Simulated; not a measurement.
Cell and atoms of liquid or glassy (it is in mid-quench) Si$_{26}$O$_{46}$: The frame is taken from the quench, at a set temperature of 1440 K (mean kinetic temperature of the ramp that ends there 1935 K), run with the CHGNet potential and a short-range wall. O atoms were pushed apart under 1.9 Å during the dynamics, to hinder bonds among them. The volume is set by the preparation, not predicted. It is a model cell: composition and starting density were chosen by hand, and all elements were melted together. Formal charges leave 12 electrons over. The stretch lasted under a few ps.

```
CELL_PARAMETERS angstrom
     10.16936     0.00000     0.00000
      0.00000    10.16936     0.00000
      0.00000     0.00000    10.16936
ATOMIC_POSITIONS crystal
  Si 0.81077 0.75732 0.20085
  Si 0.62448 0.51656 0.58267
  Si 0.76731 0.93535 0.65673
  Si 0.38888 0.43155 0.39751
  Si 0.12590 0.04925 0.90674
  Si 0.26615 0.71194 0.71293
  Si 0.77810 0.29751 0.14475
  Si 0.63069 0.22704 0.71595
  Si 0.89759 0.17825 0.78863
  Si 0.58813 0.83419 0.01547
  Si 0.92622 0.52667 0.02821
  Si 0.65335 0.78324 0.44388
  Si 0.41618 0.96946 0.75811
  Si 0.95889 0.69449 0.75669
  Si 0.27145 0.72494 0.38526
  Si 0.86294 0.38631 0.42068
  Si 0.46889 0.22357 0.19897
  Si 0.45426 0.93379 0.23287
  Si 0.19595 0.04684 0.63430
  Si 0.11854 0.33131 0.94816
  Si 0.83100 0.00230 0.05506
  Si 0.41455 0.33641 0.94243
  Si 0.04846 0.60154 0.48175
  Si 0.14033 0.34096 0.54523
  Si 0.49228 0.60557 0.84449
  Si 0.97547 0.13416 0.57121
  O  0.94241 0.51347 0.38212
  O  0.93797 0.62834 0.15825
  O  0.00494 0.29080 0.48543
  O  0.50370 0.25320 0.85053
  O  0.69720 0.05176 0.73843
  O  0.20182 0.22277 0.65266
  O  0.30824 0.57565 0.34917
  O  0.45659 0.49492 0.95760
  O  0.23607 0.35242 0.40492
  O  0.13126 0.48940 0.58491
  O  0.04784 0.43231 0.04730
  O  0.87641 0.01058 0.54336
  O  0.90561 0.87356 0.11694
  O  0.93612 0.06943 0.91222
  O  0.44859 0.08926 0.27852
  O  0.82324 0.28000 0.30271
  O  0.14880 0.18244 0.01410
  O  0.53503 0.73295 0.90798
  O  0.94332 0.64838 0.60440
  O  0.34892 0.58379 0.76981
  O  0.91006 0.85117 0.72938
  O  0.62032 0.57997 0.72845
  O  0.75639 0.40597 0.54270
  O  0.01515 0.28814 0.82846
  O  0.33372 0.83256 0.79238
  O  0.78594 0.77711 0.34700
  O  0.63475 0.25731 0.13758
  O  0.64845 0.88496 0.56382
  O  0.62674 0.63472 0.47149
  O  0.11245 0.68610 0.75962
  O  0.68826 0.72986 0.11273
  O  0.39010 0.23085 0.06650
  O  0.70051 0.94593 0.99869
  O  0.92323 0.60698 0.88259
  O  0.45463 0.89533 0.08117
  O  0.34997 0.02312 0.61614
  O  0.82136 0.42768 0.08348
  O  0.55769 0.86597 0.34182
  O  0.76520 0.27353 0.80873
  O  0.28629 0.74493 0.54959
  O  0.85515 0.14455 0.09480
  O  0.46003 0.34069 0.29384
  O  0.33860 0.84504 0.30140
  O  0.50495 0.43929 0.52251
  O  0.25546 0.35420 0.89315
  O  0.11289 0.72725 0.39660
```

Level of theory: PBE, scalar-relativistic without spin-orbit coupling (plane waves to 420 eV, PAW). Sampling: the zone centre alone; Fermi-Dirac width 0.1 eV; no spin polarisation.

Task: What static pressure (without the ions' kinetic part) does the frame have on this sampling and cutoff?

Result: 1.79 GPa

Task: Give the DFT forces beside those of the CHGNet potential, and the mean absolute difference of the components.

Result: 
| atom | Fx | Fy | Fz | Fx CHGNet | Fy CHGNet | Fz CHGNet |
|---|---|---|---|---|---|---|
| Si1 | 6.88 | -1.84 | -4.78 | 6.96 | -2.10 | -4.69 |
| Si2 | 2.33 | -1.17 | -1.20 | 2.62 | -0.17 | -1.20 |
| Si3 | 4.48 | 2.05 | -0.50 | 4.31 | 0.38 | -0.21 |
| Si4 | -3.12 | 0.67 | 1.91 | -3.32 | 0.98 | 1.57 |
| Si5 | 0.07 | 0.22 | 1.91 | -0.53 | 1.53 | 0.72 |
| Si6 | -0.98 | -0.32 | -1.06 | -1.23 | -0.52 | -1.53 |
| Si7 | 2.60 | -5.37 | 2.03 | 2.79 | -5.01 | 2.24 |
| Si8 | -0.73 | -0.25 | 1.81 | -0.21 | -1.06 | 2.43 |
| Si9 | 0.65 | 1.78 | 1.08 | 0.28 | 1.30 | 0.64 |
| Si10 | 1.92 | -1.52 | 1.61 | 1.99 | -1.41 | 1.88 |
| Si11 | 1.15 | 4.51 | 1.12 | 0.95 | 5.01 | 1.64 |
| Si12 | -0.06 | 2.51 | -3.69 | -0.34 | 2.43 | -3.65 |
| Si13 | 0.18 | 0.33 | 0.43 | 0.19 | 0.32 | 0.10 |
| Si14 | -0.41 | 1.85 | -1.68 | -0.64 | 1.83 | -1.94 |
| Si15 | 1.06 | 1.76 | 1.58 | 0.97 | 1.80 | 1.28 |
| Si16 | -0.51 | -2.10 | 0.60 | -0.71 | -2.45 | 0.27 |
| Si17 | 3.80 | -0.39 | -2.46 | 3.74 | -0.62 | -2.23 |
| Si18 | -0.57 | -1.33 | 5.23 | -0.10 | -1.55 | 5.21 |
| Si19 | -3.95 | 2.93 | 0.82 | -2.41 | 2.14 | 0.85 |
| Si20 | -2.84 | -4.20 | 0.28 | -2.69 | -3.24 | 0.41 |
| Si21 | 4.36 | -0.77 | -2.21 | 3.84 | -1.15 | -1.16 |
| Si22 | -2.65 | 0.46 | -0.49 | -2.93 | 0.80 | -0.11 |
| Si23 | -2.79 | -0.30 | 1.70 | -2.44 | 0.01 | 1.74 |
| Si24 | 6.32 | -2.89 | -0.03 | 5.15 | -2.19 | -0.87 |
| Si25 | -1.29 | -5.58 | -2.55 | -1.07 | -5.00 | -2.60 |
| Si26 | 0.89 | -3.34 | 0.92 | 0.01 | -1.16 | 1.24 |
| O27 | 2.00 | 1.89 | 0.73 | 1.90 | 1.54 | 0.93 |
| O28 | -2.74 | 1.92 | -0.75 | -2.70 | 2.04 | -0.85 |
| O29 | -4.59 | -0.51 | -0.89 | -3.56 | -1.00 | -0.56 |
| O30 | 2.15 | -0.71 | -2.36 | 2.37 | -1.01 | -2.81 |
| O31 | 0.73 | -0.27 | 0.50 | -0.49 | 0.54 | 0.58 |
| O32 | -0.85 | 2.53 | -2.41 | -0.75 | 1.08 | -2.22 |
| O33 | 2.78 | -1.59 | -0.10 | 2.94 | -1.59 | 0.00 |
| O34 | 1.67 | -0.79 | 0.63 | 1.67 | -1.11 | 0.89 |
| O35 | 1.66 | -0.12 | 2.14 | 1.44 | -0.57 | 2.21 |
| O36 | -0.73 | 3.23 | -0.73 | -0.77 | 2.93 | -0.50 |
| O37 | 2.66 | -0.34 | -0.59 | 2.86 | -1.07 | -0.87 |
| O38 | -2.13 | -0.78 | -0.09 | -1.20 | 0.05 | 0.01 |
| O39 | -1.38 | 0.74 | 1.42 | -1.31 | 0.95 | 1.23 |
| O40 | -0.28 | -1.99 | -1.70 | 0.34 | -2.11 | -1.96 |
| O41 | 0.13 | -1.37 | -0.83 | 0.01 | -1.08 | -0.77 |
| O42 | 0.33 | 2.30 | 1.25 | 0.44 | 2.19 | 1.21 |
| O43 | -1.21 | -1.05 | -0.78 | -0.98 | -1.72 | -0.40 |
| O44 | 1.74 | 3.55 | 1.36 | 1.22 | 3.08 | 1.08 |
| O45 | -0.60 | -1.16 | -2.69 | -0.68 | -1.37 | -2.66 |
| O46 | 0.71 | 1.55 | -1.25 | 0.53 | 1.60 | -1.21 |
| O47 | -3.44 | -0.29 | 0.74 | -3.09 | 0.10 | 0.76 |
| O48 | -1.33 | -0.33 | 1.18 | -1.32 | -0.46 | 1.25 |
| O49 | -0.22 | 1.56 | -0.63 | -0.60 | 1.55 | -0.36 |
| O50 | -0.03 | 1.17 | 0.19 | -0.28 | 0.79 | -0.08 |
| O51 | -0.39 | 0.13 | -0.44 | -0.23 | 0.53 | 0.03 |
| O52 | 0.15 | 0.46 | 3.65 | 0.12 | 0.65 | 3.85 |
| O53 | -5.90 | -1.32 | 0.47 | -5.88 | -1.24 | 0.27 |
| O54 | 0.48 | -1.46 | 1.04 | 0.61 | -0.94 | 0.99 |
| O55 | -0.03 | -0.90 | 0.84 | -0.01 | -1.07 | 0.93 |
| O56 | 4.65 | 1.18 | 0.48 | 5.07 | 1.23 | 0.55 |
| O57 | -4.00 | 0.44 | -2.00 | -4.01 | 0.43 | -2.11 |
| O58 | -0.22 | 1.16 | -0.21 | -0.19 | 1.10 | -0.24 |
| O59 | -3.22 | 0.01 | -1.59 | -3.02 | 0.16 | -1.80 |
| O60 | -1.69 | -1.26 | 1.72 | -1.71 | -1.24 | 1.48 |
| O61 | 1.12 | 0.07 | -0.67 | 0.95 | 0.03 | -0.95 |
| O62 | 2.20 | -0.70 | -0.39 | 1.44 | -0.38 | -0.22 |
| O63 | -2.58 | 0.40 | -1.41 | -2.65 | -0.04 | -1.47 |
| O64 | 1.07 | 0.13 | -0.99 | 1.20 | 0.16 | -1.04 |
| O65 | -0.05 | -0.51 | -0.20 | -0.04 | -0.15 | -0.60 |
| O66 | 1.03 | -0.60 | 1.59 | 1.09 | -0.56 | 2.06 |
| O67 | -1.72 | 5.27 | 3.59 | -1.56 | 5.02 | 3.43 |
| O68 | 0.26 | 2.49 | 1.13 | 0.32 | 2.20 | 0.90 |
| O69 | -2.91 | -0.99 | 0.04 | -3.06 | -0.99 | -0.11 |
| O70 | -4.53 | -1.11 | -1.98 | -4.10 | -1.36 | -1.50 |
| O71 | 4.93 | 2.11 | -1.22 | 4.75 | 1.87 | -1.19 |
| O72 | -2.45 | -1.80 | -0.13 | -2.26 | -1.68 | -0.14 |
(forces in eV/Å)
Mean absolute difference 0.299 eV/Å against an r.m.s. DFT component of 2.09 eV/Å.
